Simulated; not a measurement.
Worked sum: energy of one form of BaTiO3 over another

This concerns the energy of one form of BaTiO3 over another. The value is E(A) − E(B), in meV per atom.

A: BaTiO3 (R3m), 5 atoms in the cell; spin state with r2SCAN: run without spin.
```
CELL_PARAMETERS angstrom
      2.83997     1.63966     2.33161
     -2.83997     1.63966     2.33161
      0.00000    -3.27932     2.33161
ATOMIC_POSITIONS crystal
  Ba 0.00411 0.00411 0.00411
  Ti 0.51746 0.51746 0.51746
  O  0.49089 0.49089 0.98144
  O  0.49089 0.98144 0.49089
  O  0.98144 0.49089 0.49089
```

B: BaTiO3 (cubic perovskite, Pm-3m), 5 atoms in the cell; spin state with r2SCAN: run without spin. Conventional cell: a = 3.994 Å, b = 3.994 Å, c = 3.994 Å, α = 90.00°, β = 90.00°, γ = 90.00°. Its atoms are held on the ideal sites by symmetry, whereas the real cubic phase is stable only when hot.

Method: PAW, neutral cells at 0 K with nuclei at rest, on structures from r2SCAN. The program runs with its default PAW set. Other levels take these structures. The lattices are those relaxed with r2SCAN, so at other levels the solids can be strained, which adds to the spread. The energies hold no dispersion term: D4 was computed beside r2SCAN and is taken off, and LDA was run without one. The runs are scalar-relativistic, without spin-orbit coupling.

Total energies of the cells in eV, at zero smearing width. They compare only within one column; the weights balance every element.

```tsv
cell	atoms	weight	r2SCAN	LDA
A: BaTiO3 (R3m)	5	+1	-10183.83747	-9904.41371
B: BaTiO3 (cubic perovskite)	5	−1	-10183.79387	-9904.42269
```

r2SCAN: (-10183.83747) − (-10183.79387) = -0.044 eV; dividing by 5 atoms gives -9 meV/atom.

LDA: (-9904.41371) − (-9904.42269) = 0.009 eV; dividing by 5 atoms gives 2 meV/atom. This sign doesn't show which form LDA favours once relaxed: both cells are held at r2SCAN lattices, which are larger than LDA's own, and the R3m cell has the larger volume, so strain can raise it more.

What follows from the r2SCAN value: Against the thermal energy at 300 K, k_BT = 25.9 meV, the difference of 8.7 meV per atom is 0.34 k_BT. To turn the order at 1000 K, where k_BT = 86.2 meV, the higher one would need 0.10 k_B per atom more entropy.
